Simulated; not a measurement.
Start of a relaxation of YSi2 (1 1 0) on Si0.875Ge0.125, ordered (1 1 1) (film strained to the substrate, started from cuts of the bulks and a machine-learned relaxation), prepared with a machine-learned potential:

```yaml
crystal:
  lattice:
    - [7.77865, 0.00000, 0.05026]
    - [-3.88933, 6.73651, -0.09046]
    - [0.83399, -0.27745, 27.48122]
  atoms:
    - { symbol: Ge, position: [0.20735, 0.14711, 0.03632] }
    - { symbol: Si, position: [0.64229, 0.67606, 0.02980] }
    - { symbol: Si, position: [0.12625, 0.18735, 0.12177] }
    - { symbol: Si, position: [0.61977, 0.69518, 0.11705] }
    - { symbol: Si, position: [0.53506, 0.16441, 0.04161] }
    - { symbol: Si, position: [0.10522, 0.61476, 0.03730] }
    - { symbol: Si, position: [0.61003, 0.18481, 0.12453] }
    - { symbol: Si, position: [0.12297, 0.68316, 0.12138] }
    - { symbol: Ge, position: [0.78125, 0.52831, 0.15091] }
    - { symbol: Si, position: [0.27829, 0.01864, 0.15298] }
    - { symbol: Si, position: [0.77213, 0.53418, 0.23852] }
    - { symbol: Si, position: [0.26923, 0.03377, 0.23873] }
    - { symbol: Si, position: [0.28809, 0.52296, 0.14950] }
    - { symbol: Si, position: [0.78582, 0.02578, 0.14749] }
    - { symbol: Si, position: [0.27215, 0.52855, 0.23655] }
    - { symbol: Si, position: [0.77779, 0.03553, 0.23523] }
    - { symbol: Ge, position: [0.43914, 0.86884, 0.26622] }
    - { symbol: Si, position: [0.93667, 0.36862, 0.26557] }
    - { symbol: Si, position: [0.42913, 0.87906, 0.35414] }
    - { symbol: Si, position: [0.92505, 0.38061, 0.35218] }
    - { symbol: Si, position: [0.93398, 0.86897, 0.26647] }
    - { symbol: Si, position: [0.43688, 0.36960, 0.26688] }
    - { symbol: Si, position: [0.92452, 0.87525, 0.35254] }
    - { symbol: Si, position: [0.43233, 0.38066, 0.35324] }
    - { symbol: Ge, position: [0.09200, 0.21616, 0.38112] }
    - { symbol: Si, position: [0.59143, 0.71419, 0.38274] }
    - { symbol: Si, position: [0.08451, 0.22735, 0.46867] }
    - { symbol: Si, position: [0.58067, 0.72191, 0.46927] }
    - { symbol: Si, position: [0.59206, 0.21439, 0.38309] }
    - { symbol: Si, position: [0.09169, 0.71573, 0.38057] }
    - { symbol: Si, position: [0.58175, 0.21677, 0.47019] }
    - { symbol: Si, position: [0.09034, 0.73133, 0.46631] }
    - { symbol: Ge, position: [0.75217, 0.55620, 0.49842] }
    - { symbol: Si, position: [0.24502, 0.06330, 0.49821] }
    - { symbol: Si, position: [0.83332, 0.55414, 0.58273] }
    - { symbol: Si, position: [0.16035, 0.08943, 0.58033] }
    - { symbol: Si, position: [0.24463, 0.56508, 0.49782] }
    - { symbol: Si, position: [0.75183, 0.05327, 0.49761] }
    - { symbol: Si, position: [0.16947, 0.60174, 0.58024] }
    - { symbol: Si, position: [0.82366, 0.05220, 0.58059] }
    - { symbol: Y, position: [0.06775, 0.27913, 0.66450] }
    - { symbol: Y, position: [0.07403, 0.78320, 0.66538] }
    - { symbol: Si, position: [0.38957, 0.18572, 0.64479] }
    - { symbol: Si, position: [0.39090, 0.67994, 0.64539] }
    - { symbol: Si, position: [0.70904, 0.25235, 0.62342] }
    - { symbol: Si, position: [0.71319, 0.75498, 0.62337] }
    - { symbol: Y, position: [0.58170, 0.54724, 0.73301] }
    - { symbol: Y, position: [0.58022, 0.04501, 0.73417] }
    - { symbol: Si, position: [0.90701, 0.45826, 0.73301] }
    - { symbol: Si, position: [0.90852, 0.95962, 0.73419] }
    - { symbol: Si, position: [0.26260, 0.63188, 0.72825] }
    - { symbol: Si, position: [0.26324, 0.13617, 0.72753] }
    - { symbol: Y, position: [0.07569, 0.80366, 0.80951] }
    - { symbol: Y, position: [0.07705, 0.30116, 0.81027] }
    - { symbol: Si, position: [0.39605, 0.71278, 0.80995] }
    - { symbol: Si, position: [0.40818, 0.21589, 0.80770] }
    - { symbol: Si, position: [0.74610, 0.88938, 0.81145] }
    - { symbol: Si, position: [0.75556, 0.39133, 0.81104] }
    - { symbol: Y, position: [0.56690, 0.06295, 0.88386] }
    - { symbol: Y, position: [0.56789, 0.55836, 0.88249] }
    - { symbol: Si, position: [0.87906, 0.96485, 0.89342] }
    - { symbol: Si, position: [0.90138, 0.47858, 0.88900] }
    - { symbol: Si, position: [0.23102, 0.14871, 0.88658] }
    - { symbol: Si, position: [0.25185, 0.65354, 0.89300] }
    - { symbol: Y, position: [0.05429, 0.31470, 0.95940] }
    - { symbol: Y, position: [0.06489, 0.82719, 0.95720] }
    - { symbol: Si, position: [0.42438, 0.25986, 0.96026] }
    - { symbol: Si, position: [0.37358, 0.70829, 0.97921] }
    - { symbol: Si, position: [0.77370, 0.46623, 0.00893] }
    - { symbol: Si, position: [0.71944, 0.92551, 0.97293] }
```

All values below come from PBE (plane waves to 420 eV, PAW). Scalar-relativistic, without spin–orbit coupling; the runs are not spin-polarised. Its k-point mesh 4×4×1, Fermi–Dirac width 0.05 eV.

Held fixed: cell quantities a, b, gamma; free forces relaxed under 0.04 eV/Å.

### Question
What does it relax into, and how much energy is released?

### Answer
The energy falls by 2.502 eV, and the end has space group P1.

```yaml
crystal:
  lattice:
    - [7.77570, 0.00289, 0.22031]
    - [-3.88614, 6.73340, -0.27364]
    - [1.43534, -0.67905, 27.32764]
  atoms:
    - { symbol: Ge, position: [0.27572, 0.07604, 0.03696] }
    - { symbol: Si, position: [0.57850, 0.60813, 0.03054] }
    - { symbol: Si, position: [0.19137, 0.16846, 0.12015] }
    - { symbol: Si, position: [0.67199, 0.67467, 0.11558] }
    - { symbol: Si, position: [0.62668, 0.15568, 0.03839] }
    - { symbol: Si, position: [0.14320, 0.69164, 0.03646] }
    - { symbol: Si, position: [0.68151, 0.17009, 0.12255] }
    - { symbol: Si, position: [0.18829, 0.68125, 0.12142] }
    - { symbol: Ge, position: [0.84028, 0.51812, 0.14803] }
    - { symbol: Si, position: [0.34733, 0.01372, 0.15440] }
    - { symbol: Si, position: [0.82440, 0.53094, 0.23698] }
    - { symbol: Si, position: [0.32396, 0.02979, 0.24032] }
    - { symbol: Si, position: [0.34194, 0.50889, 0.14833] }
    - { symbol: Si, position: [0.84858, 0.00943, 0.14651] }
    - { symbol: Si, position: [0.31961, 0.52119, 0.23600] }
    - { symbol: Si, position: [0.83293, 0.03019, 0.23424] }
    - { symbol: Ge, position: [0.49157, 0.86549, 0.26548] }
    - { symbol: Si, position: [0.98258, 0.36588, 0.26509] }
    - { symbol: Si, position: [0.47366, 0.88482, 0.35401] }
    - { symbol: Si, position: [0.96518, 0.38488, 0.35243] }
    - { symbol: Si, position: [0.98415, 0.86727, 0.26669] }
    - { symbol: Si, position: [0.48787, 0.37005, 0.26632] }
    - { symbol: Si, position: [0.96482, 0.88023, 0.35357] }
    - { symbol: Si, position: [0.47709, 0.38932, 0.35328] }
    - { symbol: Ge, position: [0.13366, 0.22540, 0.38078] }
    - { symbol: Si, position: [0.62923, 0.72332, 0.38484] }
    - { symbol: Si, position: [0.11994, 0.24401, 0.46873] }
    - { symbol: Si, position: [0.60785, 0.74251, 0.47248] }
    - { symbol: Si, position: [0.62908, 0.22254, 0.38368] }
    - { symbol: Si, position: [0.13352, 0.72405, 0.38000] }
    - { symbol: Si, position: [0.60819, 0.23494, 0.47175] }
    - { symbol: Si, position: [0.12378, 0.74503, 0.46642] }
    - { symbol: Ge, position: [0.78149, 0.58252, 0.49617] }
    - { symbol: Si, position: [0.26830, 0.07620, 0.50081] }
    - { symbol: Si, position: [0.85681, 0.63557, 0.58060] }
    - { symbol: Si, position: [0.13631, 0.03575, 0.58430] }
    - { symbol: Si, position: [0.26775, 0.57853, 0.50090] }
    - { symbol: Si, position: [0.78261, 0.08339, 0.49683] }
    - { symbol: Si, position: [0.13260, 0.53608, 0.58379] }
    - { symbol: Si, position: [0.85836, 0.14257, 0.57950] }
    - { symbol: Y, position: [0.04511, 0.26696, 0.66552] }
    - { symbol: Y, position: [0.04600, 0.76579, 0.66587] }
    - { symbol: Si, position: [0.37512, 0.17807, 0.65055] }
    - { symbol: Si, position: [0.37496, 0.67837, 0.65063] }
    - { symbol: Si, position: [0.73020, 0.34327, 0.63297] }
    - { symbol: Si, position: [0.72933, 0.84454, 0.63244] }
    - { symbol: Y, position: [0.51585, 0.52011, 0.73455] }
    - { symbol: Y, position: [0.51570, 0.02432, 0.73416] }
    - { symbol: Si, position: [0.83487, 0.42928, 0.72694] }
    - { symbol: Si, position: [0.82770, 0.92506, 0.72260] }
    - { symbol: Si, position: [0.19246, 0.60867, 0.73180] }
    - { symbol: Si, position: [0.18718, 0.10698, 0.73213] }
    - { symbol: Y, position: [0.00839, 0.79050, 0.80880] }
    - { symbol: Y, position: [0.00971, 0.29139, 0.80934] }
    - { symbol: Si, position: [0.34213, 0.70828, 0.80783] }
    - { symbol: Si, position: [0.34268, 0.20655, 0.80834] }
    - { symbol: Si, position: [0.68936, 0.88132, 0.80710] }
    - { symbol: Si, position: [0.69030, 0.38133, 0.81042] }
    - { symbol: Y, position: [0.49274, 0.05505, 0.88143] }
    - { symbol: Y, position: [0.49316, 0.55351, 0.87952] }
    - { symbol: Si, position: [0.80937, 0.96417, 0.89004] }
    - { symbol: Si, position: [0.80605, 0.46561, 0.89469] }
    - { symbol: Si, position: [0.16354, 0.13885, 0.88649] }
    - { symbol: Si, position: [0.16287, 0.64127, 0.88448] }
    - { symbol: Y, position: [0.99102, 0.32093, 0.95407] }
    - { symbol: Y, position: [0.99770, 0.83113, 0.95555] }
    - { symbol: Si, position: [0.34745, 0.28199, 0.96313] }
    - { symbol: Si, position: [0.32998, 0.73310, 0.96024] }
    - { symbol: Si, position: [0.80302, 0.49157, 0.01505] }
    - { symbol: Si, position: [0.66441, 0.90531, 0.98606] }
```
